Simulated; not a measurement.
We look at the energy of configuration A over configuration B. The value is E(A) − E(B). Both have the same arrangement of Sc and Al in a wurtzite-like crystal. B has one polarity throughout, while A is split along b into two domains of opposite polarity along c, with two domain walls per periodic cell.

Cell A: a cell of composition Sc10Al22N32, 3.43 g/cm³, strained in plane, with a, b and their angle held at those of AlN (wurtzite, P6₃mc); spin state with PBE: run without spin, k-point mesh 6×2×7.
```yaml
crystal:
  lattice:
    - [6.25952, 0.00001, 0.00636]
    - [0.00004, 21.68345, -0.08475]
    - [0.00501, -0.01928, 5.31858]
  atoms:
    - { symbol: Al, position: [0.99406, 0.00918, 0.07821] }
    - { symbol: Al, position: [0.24257, 0.12944, 0.07581] }
    - { symbol: Al, position: [0.24119, 0.04378, 0.57496] }
    - { symbol: Sc, position: [0.99807, 0.17143, 0.57294] }
    - { symbol: N, position: [0.99638, 0.00497, 0.44607] }
    - { symbol: N, position: [0.24524, 0.12277, 0.43008] }
    - { symbol: N, position: [0.22792, 0.04927, 0.93183] }
    - { symbol: N, position: [0.99894, 0.17253, 0.97375] }
    - { symbol: Al, position: [0.99840, 0.25514, 0.06983] }
    - { symbol: Al, position: [0.24962, 0.37236, 0.06942] }
    - { symbol: Al, position: [0.24926, 0.29570, 0.56671] }
    - { symbol: Al, position: [0.00313, 0.41161, 0.57127] }
    - { symbol: N, position: [0.99760, 0.26060, 0.43224] }
    - { symbol: N, position: [0.24942, 0.37598, 0.43227] }
    - { symbol: N, position: [0.24998, 0.29089, 0.93356] }
    - { symbol: N, position: [0.99963, 0.40675, 0.93756] }
    - { symbol: Al, position: [0.00527, 0.49259, 0.93554] }
    - { symbol: Sc, position: [0.24683, 0.61868, 0.93170] }
    - { symbol: Al, position: [0.24868, 0.53649, 0.43470] }
    - { symbol: Al, position: [0.99703, 0.66414, 0.42849] }
    - { symbol: N, position: [0.01733, 0.49731, 0.57965] }
    - { symbol: N, position: [0.24861, 0.62192, 0.52895] }
    - { symbol: N, position: [0.24753, 0.52901, 0.08021] }
    - { symbol: N, position: [0.99999, 0.66978, 0.07249] }
    - { symbol: Al, position: [0.99998, 0.74882, 0.92999] }
    - { symbol: Sc, position: [0.23918, 0.87895, 0.92424] }
    - { symbol: Sc, position: [0.24020, 0.78866, 0.42147] }
    - { symbol: Al, position: [0.99562, 0.91805, 0.42478] }
    - { symbol: N, position: [0.98413, 0.74299, 0.57511] }
    - { symbol: N, position: [0.23730, 0.87845, 0.53548] }
    - { symbol: N, position: [0.24514, 0.78939, 0.02979] }
    - { symbol: N, position: [0.98071, 0.92339, 0.06775] }
    - { symbol: Sc, position: [0.50108, 0.01023, 0.06273] }
    - { symbol: Al, position: [0.75302, 0.13063, 0.07570] }
    - { symbol: Al, position: [0.75546, 0.04531, 0.57508] }
    - { symbol: Sc, position: [0.49738, 0.16979, 0.56997] }
    - { symbol: N, position: [0.50021, 0.00832, 0.47267] }
    - { symbol: N, position: [0.75043, 0.12376, 0.42921] }
    - { symbol: N, position: [0.76770, 0.05157, 0.93004] }
    - { symbol: N, position: [0.49732, 0.16921, 0.97325] }
    - { symbol: Al, position: [0.49846, 0.25325, 0.06865] }
    - { symbol: Al, position: [0.74777, 0.37323, 0.06923] }
    - { symbol: Al, position: [0.74765, 0.29691, 0.56686] }
    - { symbol: Al, position: [0.49406, 0.41204, 0.57210] }
    - { symbol: N, position: [0.49961, 0.25934, 0.43188] }
    - { symbol: N, position: [0.74816, 0.37883, 0.43468] }
    - { symbol: N, position: [0.74723, 0.29140, 0.93440] }
    - { symbol: N, position: [0.49809, 0.40762, 0.93790] }
    - { symbol: Al, position: [0.49289, 0.49356, 0.93577] }
    - { symbol: Sc, position: [0.75469, 0.61905, 0.92715] }
    - { symbol: Sc, position: [0.74883, 0.53321, 0.43097] }
    - { symbol: Al, position: [0.50064, 0.66351, 0.42260] }
    - { symbol: N, position: [0.47993, 0.49765, 0.57960] }
    - { symbol: N, position: [0.74837, 0.62402, 0.53348] }
    - { symbol: N, position: [0.75016, 0.52817, 0.04236] }
    - { symbol: N, position: [0.50069, 0.66247, 0.06841] }
    - { symbol: Sc, position: [0.51852, 0.74913, 0.92526] }
    - { symbol: Al, position: [0.76161, 0.87620, 0.93461] }
    - { symbol: Al, position: [0.76165, 0.78930, 0.43290] }
    - { symbol: Sc, position: [0.51652, 0.91530, 0.44139] }
    - { symbol: N, position: [0.51453, 0.74655, 0.52830] }
    - { symbol: N, position: [0.77876, 0.86984, 0.57817] }
    - { symbol: N, position: [0.77776, 0.79632, 0.07567] }
    - { symbol: N, position: [0.51587, 0.91660, 0.04217] }
```

Cell B: a cell of composition Sc10Al22N32, 3.47 g/cm³, strained in plane, with a, b and their angle held at those of AlN (wurtzite, P6₃mc); spin state with PBE: run without spin, k-point mesh 6×2×7.
```xyz
64
Lattice="6.2595 0.0000 -0.0028 0.0000 21.6836 -0.0066 -0.0022 -0.0015 5.2564" Properties=species:S:1:pos:R:3 pbc="T T T"
Al    -0.0460     0.1491     0.0002
Al     1.5156     2.7910     0.0255
Al     1.4983     0.9337     2.6593
Sc    -0.0153     3.7009     2.6349
N     -0.0317     0.0288     1.9434
N      1.5277     2.6366     1.9007
N      1.4343     1.0552     4.5534
N     -0.0151     3.7358     4.7522
Al    -0.0147     5.5274    -0.0050
Al     1.5598     8.0732    -0.0346
Al     1.5565     6.3930     2.6000
Al     0.0190     8.9599     2.5927
N     -0.0206     5.6298     1.9053
N      1.5571     8.1191     1.9081
N      1.5569     6.3138     4.5376
N     -0.0058     8.8981     4.5403
Al     0.0295    10.6404    -0.0020
Sc     1.5501    13.4326     0.0070
Al     1.5555    11.6193     2.6274
Al    -0.0095    14.4098     2.6653
N      0.1038    10.6979     1.8953
N      1.5617    13.4679     2.1420
N      1.5465    11.4937     4.5294
N      0.0048    14.5462     4.5405
Al     0.0084    16.2525     0.0381
Sc     1.4721    19.0641     0.0843
Sc     1.5158    17.1131     2.7105
Al    -0.0225    19.9571     2.6650
N     -0.0912    16.1174     1.9105
N      1.5126    19.0629     2.1630
N      1.5431    17.1317     4.7895
N     -0.1387    20.0967     4.5461
Sc     3.1318     0.1725     0.0538
Al     4.7049     2.8208     0.0253
Al     4.7306     0.9686     2.6619
Sc     3.1094     3.6589     2.6213
N      3.1254     0.1541     2.1622
N      4.6951     2.6594     1.8956
N      4.7769     1.1096     4.5462
N      3.1035     3.6725     4.7512
Al     3.1165     5.4899    -0.0110
Al     4.6786     8.0963    -0.0382
Al     4.6755     6.4246     2.5965
Al     3.0881     8.9681     2.5913
N      3.1227     5.5993     1.9052
N      4.6797     8.1836     1.9167
N      4.6710     6.3276     4.5398
N      3.1102     8.9140     4.5379
Al     3.0851    10.6588    -0.0058
Sc     4.7306    13.4450     0.0316
Sc     4.6853    11.5770     2.6369
Al     3.1373    14.3936     2.6941
N      3.0071    10.7037     1.8919
N      4.6929    13.5332     2.1193
N      4.6925    11.4737     4.7333
N      3.1386    14.3884     4.5651
Sc     3.2627    16.2659     0.0569
Al     4.7712    19.0210     0.0293
Al     4.7772    17.1331     2.6522
Sc     3.2440    19.8956     2.7066
N      3.2340    16.1901     2.1567
N      4.8709    18.8755     1.9146
N      4.8868    17.2950     4.5397
N      3.2126    19.8926     4.7938
```

Plane-wave PAW calculations with the program, its PAW set soft_1, cutoff 420 eV, 500 eV for r2SCAN. The structures are at rest with PBE, within the held lattices; other levels are single points on them. Neutral cells; Fermi-Dirac smearing of at most 0.10 eV in the solids, energies taken to zero width. The lattices are those relaxed with PBE or held as stated, so at other levels the solids can be strained, which adds to the spread. Larger cells are relaxed from a start prepared with the learned potential CHGNet, on a coarser mesh till forces fall under 0.03 eV/Å, which some starts already meet. A dispersion term (D3(BJ), or D4 for r2SCAN) was computed beside these levels and is taken off wherever the name lacks it. Space groups of crystals are read within 0.01 Å. Static lattices, no vibrational contributions. The structures are the rest points that the relaxations reached, not proven lowest. No correction for cell size.

### Question
What value does PBE give?

### Answer
0.65 eV for A less B, so B lies lower.

### Question
How does the value move with the functional?

### Answer
```tsv
Method	value (eV)	less PBE
r2SCAN	0.72	0.07
```

The levels shown span 0.07 eV, from PBE (0.65) to r2SCAN (0.72).
